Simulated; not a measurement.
A user runs the unnamed code on La2In8Rh (P4/mmm, 11 atoms in the cell) and asks whether the run is sound. The aim is a self-consistent single point with DFT, PBEsol, plane waves, default PAW files made with PBE.

Cell that was meant: a = 4.7863 Å, b = 4.7863 Å, c = 12.5761 Å, α = 90.00°, β = 90.00°, γ = 90.00°.

Part of the input:

Unnamed-code input:
```yaml
    - { symbol: In, position: [0.50000000, 0.50000000, 0.69632000] }
basis:
  ecutwfc: 420.0 eV
  ecutrho_ratio: 2
kpoints:
  mp_grid:
    grid: [5, 5, 2]
```

Output (repeated stretches shortened):

```
WARN basis.ecutrho_ratio = 2 (ecutrho = 840 eV) is below the records' recommended cutoff
   [... lines left out ...]
PAW frozen core: In, regenerated for the run's functional, and the local potential with it
Initial density: superposition of atomic densities (neutral atoms: chi_scale 0, normalization atom), corrected by the library's trained network
Initial wavefunctions: pseudopotential atomic-orbital guess
Eigensolver: davidson
Functional: x = pbesol(κ = 0.804, μ = 0.12345679012345678), c = pbesol(β = 0.046)
SCF iter   1: F=—  HF=-62869.844834 eV  |F-HF|=—  |Δ(HF+E_count)|=         —  Δρ=6.55e-3  dr2=1.92e-1  ethr=1.77e-3  ⟨swp⟩=5.9  Hψ=3363  notcnv=0
all-band conjugate gradients solve this SCF's bands
preconditioner: auto → Kerker (q_TF=auto, 2.428 Å⁻¹)
SCF iter   2: F=—  HF=-62869.821142 eV  |F-HF|=—  |Δ(HF+E_count)|=   2.37e-2  S|Δr|=    0.00e0  Δρ=2.53e-3  dr2=5.33e-2  ethr=1.34e-4  ⟨swp⟩=1.9  Hψ=1231  notcnv=0
   [... lines left out ...]
SCF iter   7: F=—  HF=-62869.811834 eV  |F-HF|=—  |Δ(HF+E_count)|=   1.46e-6  S|Δr|=    0.00e0  Δρ=1.55e-5  dr2=9.65e-7  ethr=6.39e-9  ⟨swp⟩=2.0  Hψ=1725  notcnv=0
SCF iter   8: F=—  HF=-62869.811834 eV  |F-HF|=—  |Δ(HF+E_count)|=   1.14e-7  S|Δr|=    0.00e0  Δρ=3.97e-6  dr2=1.31e-7  ethr=6.75e-10  ⟨swp⟩=2.0  Hψ=1641  notcnv=0
SCF iter   9: F=-62869.811834 eV  HF=-62869.811834 eV  |F-HF|=7.93e-10  |Δ(HF+E_count)|=   2.37e-8  S|Δr|=    0.00e0  Δρ=1.00e-6  dr2=4.93e-9  ethr=6.99e-11  ⟨swp⟩=11.3  Hψ=4961  notcnv=0
SCF 1 converged in 9 iterations: F = -62869.811834 eV  dr2 = 4.93e-9
Stability not checked (fill_not_monotonic)
Free energy (F): -62869.811834 eV
Internal energy: -62869.799758 eV  (E = F + TS)
E sigma→0 (E₀):  -62869.807809 eV
Entropy (-TS):   -0.012076 eV (-1.098 meV/atom)
Fermi energy:    10.952598 eV
--- Forces (eV/Å), atoms counted from 1 ---
  atom   1  Rh    -0.00000000     0.00000000     0.00000000
  atom   2  La    -0.00000000    -0.00000000    -0.11360730
  atom   3  La    -0.00000000    -0.00000000     0.11360730
   [... lines left out ...]
  P = ⅓ Tr σ = -4.1120 GPa (-41.120 kbar)
  The stress holds the Pulay correction, which leaves out the density cutoff's part. Without it, at fixed plane waves, as pw.x and ABINIT print it …
settings of this run that can trade accuracy for cost: basis.ecutrho_ratio < 4. Do not mix this run's numbers with those of runs without the same settings …
```

Q: Is this run sound? If not, what is wrong?

A: The compared values did not move, but the log warns. The input holds a density cutoff or grid that is too coarse, which can do harm: the charge density holds wave vectors up to twice those of the orbitals (four times the energy cutoff), and augmentation charges need more still. The run converged in 9 iterations, and against the sound input the free energy stays essentially unchanged (within 1 meV/atom), the pressure hardly changes (-4.13 to -4.11 GPa) and the largest force stays at 0.148 eV/Å. The full log also holds (shortened here): “WARN basis.ecutrho_ratio = 2 (ecutrho = 840 eV) is below the records' recommended cutoff”. At a fixed set of plane waves, without the program's Pulay estimate, the pressure is -4.14 GPa against -4.16 GPa.

An input that runs soundly differs in these lines (not the only fix; some lines may just follow from the change or write a value another way):
```diff
-  ecutrho_ratio: 2
```

With that input, the run converged in 9 iterations: free energy E − TS (on the zero of these files) -62869.8117 eV; Fermi level (on the code's own zero) 10.95 eV; pressure -4.13 GPa; largest force (vector length) 0.148 eV/Å (DFT, PBEsol, plane waves, default PAW files made with PBE).

On the sound input: the starting cell comes from a database of published, mostly measured structures (it also holds non-ambient and calculated ones), without a prior relaxation at this level. Its lattice was rescaled by a random factor within 2.5 % of one. Spin polarisation is off. With a pressure of about -4 GPa the cell is away from its equilibrium volume at this level. The unnamed code's pressure includes its estimate of the finite-basis (Pulay) stress.
